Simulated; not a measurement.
Cost and result by functional for the adsorption energy of Cl on the 1x1 (101) (indexed on the two-atom tetragonal cell) surface of TiAl (cut with top plane Al + Ti), one in a 2x1 cell, started at the site 'hollow Al-Ti-Ti over Al at depth 2.4 Å', in the program (plane waves, PAW). Single points on the PBE structure, on one kind of machine; costs are rough ratios of the slab run's core time (references not counted) to the cheapest single point. r2SCAN's cost holds its higher cutoff (500 against 420 eV). The yardstick is r2SCAN, the highest level run here, not a measurement.

Set-up: 17 atoms, 7.1 Å thick at the start under the adsorbate (thin: gaps and levels are the slab's own); mesh 5x6x1; 0.1 eV smearing; dipole correction on; 8 atoms held, the rest relaxed; start symmetry kept, larger cells not searched; no spin, no spin-orbit, no U, no dispersion correction. Cl left its start site in the relaxation, sliding 1.6 Å sideways to another hollow, where it is bonded to Al + 2 Ti; all energies below are for that end site. In PBE it is, or lies within 0.03 eV of, the lowest of the starts that converged. These notes are the PBE run's. Adsorption energies are against ½ Cl2(g). A negative adsorption energy means that the adsorbate is more stable on the surface than in its reference.

| functional | relative cost | adsorption energy (eV) | less r2SCAN (eV) |
|---|---|---|---|
| RPBE | 1 | -2.79 | 0.55 |
| r2SCAN | 2 | -3.34 | 0.00 |
| PBE (the relaxed run's value) | – | -3.01 | 0.33 |

Of the other levels, PBE lies closest to r2SCAN (0.33 eV) and RPBE furthest (0.55 eV). Differences are of unrounded values. Closeness to the yardstick is no proof of accuracy.

The program is a code for electronic structure.
